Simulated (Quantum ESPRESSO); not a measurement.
Quantum ESPRESSO run on ZrO2 (P2_1/c, 12 atoms in the cell): self-consistent single point.

Computed with revPBE, PseudoDojo standard norm-conserving (PBE) pseudopotentials (plane waves; Quantum ESPRESSO 7.5).

```
CELL_PARAMETERS angstrom
      5.25398     0.00000     0.00000
      0.00000     5.32953     0.00000
     -0.89082     0.00000     5.35957
ATOMIC_POSITIONS crystal
  Zr 0.72369 0.95785 0.79040
  Zr 0.27631 0.04215 0.20960
  Zr 0.27631 0.45785 0.70960
  Zr 0.72369 0.54215 0.29040
  O  0.06921 0.16629 0.84383
  O  0.93079 0.83371 0.15617
  O  0.93079 0.66629 0.65617
  O  0.06921 0.33371 0.34383
  O  0.55070 0.25742 0.02140
  O  0.44930 0.74258 0.97860
  O  0.44930 0.75742 0.47860
  O  0.55070 0.24258 0.52140
```

Reference input (self-consistent single point, DFT, revPBE, plane waves, PseudoDojo standard norm-conserving (PBE) pseudopotentials): ecutwfc = 85 Ry; occupations = smearing; smearing = fermi-dirac; degauss = 0.0036749 Ry; input_dft = revpbe; potentials = {Zr: Zr.upf, O: O.upf}; K_POINTS = automatic 3 3 3 0 0 0; conv_thr = 1e-09 Ry. This run's input differs from it in these lines:

```diff
@@ -18,2 +18,3 @@
  ecutwfc = 85
+ ecutrho = 170
  occupations = 'smearing'
```

Log, with long lists cut:

```
     Self-consistent Calculation

     iteration #  1     ecut=    85.00 Ry     beta= 0.70

---- Real-time Memory Report at c_bands before calling an iterative solver
           240 MiB given to the printing process from OS
           189 MiB allocation reported by mallinfo(arena+hblkhd)
------------------

     total energy              =    -669.21889487 Ry
     estimated scf accuracy    <       4.81409686 Ry

     iteration #  2     ecut=    85.00 Ry     beta= 0.70

---- Real-time Memory Report at c_bands before calling an iterative solver
           273 MiB given to the printing process from OS
   [... lines left out ...]

---- Real-time Memory Report at c_bands before calling an iterative solver
           290 MiB given to the printing process from OS
           214 MiB allocation reported by mallinfo(arena+hblkhd)
------------------

     total energy              =    -671.64017595 Ry
     estimated scf accuracy    <          1.8E-09 Ry

     iteration # 14     ecut=    85.00 Ry     beta= 0.70

---- Real-time Memory Report at c_bands before calling an iterative solver
           290 MiB given to the printing process from OS
           214 MiB allocation reported by mallinfo(arena+hblkhd)
------------------
     End of self-consistent calculation

     the Fermi energy is    11.0795 ev

!    total energy              =    -671.64017595 Ry
     estimated scf accuracy    <          2.3E-10 Ry
     smearing contrib. (-TS)   =      -0.00000000 Ry
     internal energy E=F+TS    =    -671.64017595 Ry

     convergence has been achieved in  14 iterations

     Forces acting on atoms (cartesian axes, Ry/au):

     atom    1 type  1   force =     0.01029284   -0.00596843    0.00463970
     atom    2 type  1   force =    -0.01029284    0.00596843   -0.00463970
     atom    3 type  1   force =    -0.01029284   -0.00596843   -0.00463970
     atom    4 type  1   force =     0.01029284    0.00596843    0.00463970
     atom    5 type  2   force =    -0.00245972    0.00137960    0.00152009
   [... lines left out ...]

     Total force =     0.030476     Total SCF correction =     0.000022

          total   stress  (Ry/bohr**3)                   (kbar)     P=        5.63
   0.00003785   0.00000000  -0.00006621            5.57        0.00       -9.74
   0.00000000   0.00000944   0.00000000            0.00        1.39        0.00
  -0.00006621   0.00000000   0.00006758           -9.74        0.00        9.94

   JOB DONE.
```

The run converged in 14 iterations. Its density cutoff of 170 Ry is only twice ecutwfc, too low to hold the full charge density; the reference run uses the default of four times ecutwfc, 340 Ry. The shifts in energy, pressure and forces are therefore numerical errors of the truncated density, not a better result. Against the reference run the free energy falls by 86.4 meV/atom, the pressure goes from -6.52 to 0.56 GPa, the largest force goes from 0.316 to 0.328 eV/Å and the gap on the mesh moves little (3.594 to 3.602 eV).

The starting cell comes from a database of computed structures (which also holds hypothetical and non-ambient phases and stackings), without a prior relaxation at this level. Its lattice was rescaled by a random factor within 2.5 % of one.

Cost on one core of a shared machine: roughly 90 s.
